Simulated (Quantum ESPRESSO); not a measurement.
Input and output of a self-consistent single point for Sb2Te3 (R-3m, 5 atoms in the cell) (Quantum ESPRESSO).

Level of theory: PBEsol, PSlibrary ultrasoft (PBE) pseudopotentials (plane waves; Quantum ESPRESSO).

```
CELL_PARAMETERS angstrom
      2.11516     1.22119    10.41134
     -2.11516     1.22119    10.41134
      0.00000    -2.44238    10.41134
ATOMIC_POSITIONS crystal
  Sb 0.60420 0.60420 0.60420
  Sb 0.39580 0.39580 0.39580
  Te 0.78254 0.78254 0.78254
  Te 0.21746 0.21746 0.21746
  Te 0.00000 0.00000 0.00000
```

Reference input (self-consistent single point, DFT, PBE, plane waves, PSlibrary ultrasoft (PBE) pseudopotentials): ecutwfc = 40 Ry; ecutrho = 240 Ry; occupations = smearing; smearing = gaussian; degauss = 0.0036749 Ry; potentials = {Sb: Sb.pbe-n-rrkjus_psl.1.0.0.UPF, Te: Te.pbe-n-rrkjus_psl.1.0.0.UPF}; K_POINTS = automatic 4 4 4 0 0 0; conv_thr = 1e-11 Ry. This run's input differs from it in these lines:

```diff
@@ -17,2 +17,3 @@
   degauss = 0.0036749,
+  input_dft = 'pbesol',
 /
```

Log, with long lists cut:

```
     Self-consistent Calculation

     iteration #  1     ecut=    40.00 Ry     beta= 0.70

     Threshold (ethr) on eigenvalues was too large:
     Diagonalizing with lowered threshold

     total energy              =    -124.72538571 Ry
     estimated scf accuracy    <       0.04749180 Ry

     iteration #  2     ecut=    40.00 Ry     beta= 0.70

     total energy              =    -124.72393965 Ry
     estimated scf accuracy    <       0.06390656 Ry

     iteration #  3     ecut=    40.00 Ry     beta= 0.70

     total energy              =    -124.72956683 Ry
     estimated scf accuracy    <       0.10270659 Ry

   [... 15 blocks of this kind left out ...]

     iteration # 19     ecut=    40.00 Ry     beta= 0.70

     total energy              =    -124.74226201 Ry
     estimated scf accuracy    <          1.8E-11 Ry

     iteration # 20     ecut=    40.00 Ry     beta= 0.70
     End of self-consistent calculation

     the Fermi energy is     6.3021 ev

!    total energy              =    -124.74226201 Ry
     estimated scf accuracy    <          4.6E-12 Ry
     smearing contrib. (-TS)   =      -0.00000026 Ry
     internal energy E=F+TS    =    -124.74226175 Ry

     convergence has been achieved in  20 iterations

     Forces acting on atoms (cartesian axes, Ry/au):

     atom    1 type  1   force =    -0.00000000    0.00000000    0.00591212
     atom    2 type  1   force =     0.00000000   -0.00000000   -0.00591212
     atom    3 type  2   force =     0.00000000    0.00000000    0.01220162
     atom    4 type  2   force =    -0.00000000    0.00000000   -0.01220162
     atom    5 type  2   force =     0.00000000    0.00000000    0.00000000

     Total force =     0.019175     Total SCF correction =     0.000005

          total   stress  (Ry/bohr**3)                   (kbar)     P=       10.11
   0.00007608  -0.00000000  -0.00000000           11.19       -0.00       -0.00
   0.00000000   0.00007608  -0.00000000            0.00       11.19       -0.00
  -0.00000000  -0.00000000   0.00005406           -0.00       -0.00        7.95

   JOB DONE.
```

The run converged in 20 iterations. Against the reference run the pressure goes from 3.33 to 1.01 GPa, the largest force goes from 0.427 to 0.314 eV/Å and the gap on the mesh goes from 0.279 to 0.235 eV.

The starting cell comes from a database of computed structures (which also holds hypothetical and non-ambient phases and stackings), without a prior relaxation at this level. Its lattice was rescaled by a random factor within 2.5 % of one. Spin-orbit coupling is off.

Cost on one core of a shared machine: roughly 2 min.
